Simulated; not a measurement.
Start from ZnSiP$_{2}$ in the chalcopyrite structure (space group I-42d, No. 122; a = 5.3064 Å, c = 10.3798 Å). Axes: x, y, z lie along a, b, c of the conventional cell.

Calculations: LDA/PAW, spin-orbit coupling left out.

One thing is altered: a pure shear with ε_xz = ε_zx = 0.0040, atoms relaxed at fixed cell.

Predict the stress tensor and what it implies for the stiffness.

Stress of the strained cell less that of the base (GPa, compression positive):
```
   0.00    0.00   -0.60
   0.00    0.00    0.00
  -0.60    0.00    0.00
```

Then −Δσ/γ with γ = 2ε = 0.0080 gives relaxed-ion elastic constants: C55 ≈ 75 GPa.

No phonon test of stability was made.
